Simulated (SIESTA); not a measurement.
Input and output of a self-consistent single point for La₂O₃ (P1, 5 atoms in the cell) (SIESTA)

Method of the run: GGA PBE, numerical atomic orbitals DZP, PseudoDojo PBE standard norm-conserving potentials (rewritten from UPF to PSML) in SIESTA.

Input as run:

```
# files in the folder: La.psml O.psml (PseudoDojo PBE standard)
SystemName  La2O3
SystemLabel la2o3

NumberOfAtoms                5
NumberOfSpecies              2
%block ChemicalSpeciesLabel
  1 57 La
  2 8 O
%endblock ChemicalSpeciesLabel
LatticeConstant              1.0 Ang
%block LatticeVectors
     3.930780000    0.000000000    0.000000000
    -1.965390000    3.404155000    0.000000000
     0.000000000    0.000000000    6.111950000
%endblock LatticeVectors
AtomicCoordinatesFormat      Fractional
%block AtomicCoordinatesAndAtomicSpecies
     0.667527000    0.331864000    0.754091000  1
     0.333169000    0.668416000    0.245807000  1
     0.665762000    0.329496000    0.354248000  2
     0.336457000    0.670927000    0.644422000  2
    -0.002915000   -0.000703000    0.001432000  2
%endblock AtomicCoordinatesAndAtomicSpecies

XC.functional                GGA
XC.authors                   PBE
PAO.BasisSize                DZP
PAO.EnergyShift              0.005 Ry
MeshCutoff                   400 Ry
%block kgrid.MonkhorstPack
    5   0   0  0.0
    0   5   0  0.0
    0   0   3  0.0
%endblock kgrid.MonkhorstPack
OccupationFunction           MP
OccupationMPOrder            0
ElectronicTemperature        0.02 eV

MaxSCFIterations             150
SCF.Mixer.Method             Pulay
SCF.Mixer.Weight             0.25
SCF.Mixer.History            8
SCF.DM.Tolerance             1.0E-05
Diag.ParallelOverK           true
WriteForces                  true
Charge.Mulliken              end
```

Log, with long lists cut:

```
reinit: Reading from file input.fdf

reinit: System Name: La2O3
reinit: System Label: la2o3

coor:   Atomic-coordinates input format  =     Fractional

siesta: Atomic coordinates (Bohr) and species
siesta:      3.72590   2.13485   8.70968  1        1
siesta:     -0.00772   4.29987   2.83905  1        2
siesta:      3.72158   2.11962   4.09153  2        3
siesta:      0.00738   4.31602   7.44302  2        4
siesta:     -0.01904  -0.00452   0.01654  2        5

siesta: System type = bulk

initatomlists: Number of atoms, orbitals, and projectors:      5    77   103

siesta: ******************** Simulation parameters ****************************
redata: Spin configuration                          = none
redata: Time-Reversal Symmetry                      = T
redata: Number of Atomic Species                    =        2
redata: Mesh Cutoff                                 =   400.0000 Ry
redata: Net charge of the system                    =     0.0000 |e|
redata: Min. number of SCF Iter                     =        0
redata: Max. number of SCF Iter                     =      150
redata: SCF convergence failure will abort job
redata: SCF mix quantity                            = Hamiltonian
redata: Mix DM or H after convergence               =   F
redata: Recompute H after scf cycle                 =   F
redata: Mix DM in first SCF step                    =   T
redata: No kicks to SCF
redata: DM Mixing Weight for Kicks                  =     0.5000
redata: Require Harris convergence for SCF          =   F
redata: Harris energy tolerance for SCF             =     0.000100 eV
redata: Require DM convergence for SCF              =   T
redata: DM tolerance for SCF                        =     0.000010
redata: Require EDM convergence for SCF             =   F
redata: EDM tolerance for SCF                       =     0.001000 eV
redata: Require H convergence for SCF               =   T
   [... lines left out ...]
diag: Used triangular part                          = Lower
diag: Absolute tolerance                            =  0.100E-15
diag: Orthogonalization factor                      =  0.100E-05
diag: Memory factor                                 =  1.0000

superc: Internal auxiliary supercell:     7 x     7 x     5  =     245
superc: Number of atoms, orbitals, and projectors:   1225  18865  25235

                        Single-point calculation

superc: Internal auxiliary supercell:     7 x     7 x     5  =     245
superc: Number of atoms, orbitals, and projectors:   1225  18865  25235

outcell: Unit cell vectors (Ang):
        3.930780    0.000000    0.000000
       -1.965390    3.404155    0.000000
        0.000000    0.000000    6.111950

outcell: Cell vector modules (Ang)   :    3.930780    3.930780    6.111950
outcell: Cell angles (23,13,12) (deg):     90.0000     90.0000    120.0000
outcell: Cell volume (Ang**3)        :     81.7839
new_DM -- step:     1
Initializing Density Matrix...

Attempting to read DM from file... Failed...
DM filled with atomic data:

InitMesh: MESH = 48 x 48 x 80 = 184320
InitMesh: Mesh cutoff (required, used) =   400.000   473.503 Ry

stepf: Methfessel-Paxton step function
       Using Hermite-Gauss polynomials of order  0
        iscf     Eharris(eV)        E_KS(eV)     FreeEng(eV)     dDmax    Ef(eV) dHmax(eV)
   scf:    1    -3228.175511    -3258.335769    -3258.335769  1.723355 -8.665666 12.242949
   scf:    2    -3272.880771    -3267.939988    -3267.939988  0.233028 -6.826424  2.259078
   scf:    3    -3268.364809    -3268.306881    -3268.306881  0.045621 -7.071918  0.248867
   scf:    4    -3268.308044    -3268.316134    -3268.316134  0.040224 -4.716982  0.333091
   scf:    5    -3268.324998    -3268.322682    -3268.322682  0.005713 -4.742826  0.070664
   scf:    6    -3268.320046    -3268.321962    -3268.321962  0.010313 -4.783840  0.137453
   scf:    7    -3268.319567    -3268.322384    -3268.322384  0.004263 -4.759314  0.127349
   scf:    8    -3268.323672    -3268.323291    -3268.323291  0.002143 -4.758336  0.013898
   scf:    9    -3268.323303    -3268.323303    -3268.323303  0.000258 -4.759521  0.001891
   scf:   10    -3268.323303    -3268.323303    -3268.323303  0.000040 -4.759361  0.000352
   scf:   11    -3268.323303    -3268.323303    -3268.323303  0.000012 -4.759401  0.000014
   scf:   12    -3268.323303    -3268.323303    -3268.323303  0.000008 -4.759405  0.000003
SCF Convergence by DM+H criterion
max |DM_out - DM_in|         :     0.0000078644
max |H_out - H_in|      (eV) :     0.0000031095
SCF cycle converged after 12 iterations

Using DM_out to compute the final energy and forces

siesta: E_KS(eV) =            -3268.3233

siesta: E_KS - E_eggbox =     -3268.3233

siesta: Atomic forces (eV/Ang):
     1   -0.033312    0.158252    0.268802
     2    0.075771   -0.156295   -0.310521
     3   -0.082010    0.209401    0.134016
     4   -0.009097   -0.221003   -0.012058
     5    0.047124    0.009964   -0.081718
   Tot   -0.001524    0.000319   -0.001480
   Max    0.310521
   Res    0.153102    sqrt( Sum f_i^2 / 3N )
   Max    0.310521    constrained

Stress tensor Voigt[x,y,z,yz,xz,xy] (kbar):      -69.15      -85.08      -61.80       -3.83        1.26       -2.18
(Free)E + p*V (eV/cell)    -3264.6477
Target enthalpy (eV/cell)    -3268.3233

siesta: Program's energy decomposition (eV):
siesta: Ebs     =      -746.185700
siesta: Eions   =      4694.989495
siesta: Ena     =       863.178959
siesta: Ekin    =      1348.044900
siesta: Enl     =         8.676593
siesta: Eso     =         0.000000
siesta: Edftu   =         0.000000
siesta: DEna    =         4.876427
siesta: DUscf   =         2.477777
siesta: DUext   =         0.000000
siesta: Ex      =      -740.372003
siesta: Ec      =       -60.216461
siesta: Exc     =      -800.588464
siesta: Eharris =     -3268.323303
siesta: Etot    =     -3268.323303
siesta: FreeEng =     -3268.323303

siesta: Atomic forces (eV/Ang):
siesta:      1   -0.033312    0.158252    0.268802
siesta:      2    0.075771   -0.156295   -0.310521
siesta:      3   -0.082010    0.209401    0.134016
siesta:      4   -0.009097   -0.221003   -0.012058
siesta:      5    0.047124    0.009964   -0.081718
siesta: ----------------------------------------
siesta:    Tot   -0.001524    0.000319   -0.001480

siesta: Stress tensor (static) (eV/Ang**3):
siesta:    -0.043158   -0.001364    0.000789
siesta:    -0.001364   -0.053100   -0.002389
siesta:     0.000789   -0.002389   -0.038570

siesta: Cell volume =         81.783908 Ang**3

siesta: Pressure (static):
   [... lines left out ...]
siesta:          72.00638383         69.76031702  kBar
   [... lines left out ...]
Atom  Qatom  Qorb
               5s      6s      6s      5py     5pz     5px     6py     6pz
               6px     5dxy    5dyz    5dz2    5dxz    5dx2-y2 5dxy    5dyz
               5dz2    5dxz    5dx2-y2
   1  9.760   1.822   0.213   0.077   1.926   1.915   1.926   0.159   0.171
              0.161   0.316   0.304   0.295   0.305   0.314  -0.028  -0.038

             -0.014  -0.041  -0.025
   2  9.759   1.822   0.212   0.077   1.927   1.916   1.927   0.158   0.171
              0.160   0.316   0.304   0.296   0.305   0.314  -0.028  -0.038

             -0.014  -0.041  -0.025

Species: O
Atom  Qatom  Qorb
               2s      2s      2py     2pz     2px     2py     2pz     2px
               3Pdxy   3Pdyz   3Pdz2   3Pdxz   3Pdx2-y2
   3  6.854   1.904  -0.079   2.006   1.975   2.008  -0.330  -0.314  -0.332
              0.003   0.004   0.003   0.004   0.003
   4  6.855   1.905  -0.079   2.006   1.975   2.008  -0.331  -0.314  -0.332
              0.003   0.004   0.003   0.004   0.003
   5  6.772   1.837  -0.024   1.898   1.944   1.899  -0.263  -0.270  -0.263
              0.003   0.004   0.001   0.004   0.003

mulliken: Qtot =       40.000

Mulliken Atomic Populations:
Atom #   charge [q] valence [e]  Species
     1     1.240463    9.759537  La
     2     1.241449    9.758551  La
     3    -0.854485    6.854485  O
     4    -0.855118    6.855118  O
     5    -0.772309    6.772309  O
 Total    -0.000000
```

The run converged in 12 iterations.

The starting cell comes from a database of computed structures (which also holds hypothetical and non-ambient phases and stackings), without a prior relaxation at this level. Its atoms were displaced at random from the sites of space group no. 164. Values carry the incompleteness of an atom-centred basis. With a pressure of about 7 GPa the cell is away from its equilibrium volume at this level.

Cost on one core of a shared machine: roughly 40 s.
